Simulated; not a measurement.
Base system: NaI in the rock salt structure (space group Fm-3m, No. 225; a = 6.528 Å). Axes: x, y, z lie along the cube axes.

Calculations: DFT with PBE, PAW potentials and a 420 eV plane-wave cutoff, scalar-relativistic without spin-orbit coupling.

Now apply this change: biaxial strain +1.50 %, plane normal [001], relaxed out of plane (Cartesian); in-plane vectors clamped, the third vector and the atoms free.

Problem. How does this affect the out-of-plane strain?

Solution. The out-of-plane strain amounts to -0.75 %.

Whether these cells are dynamically stable was not tested.
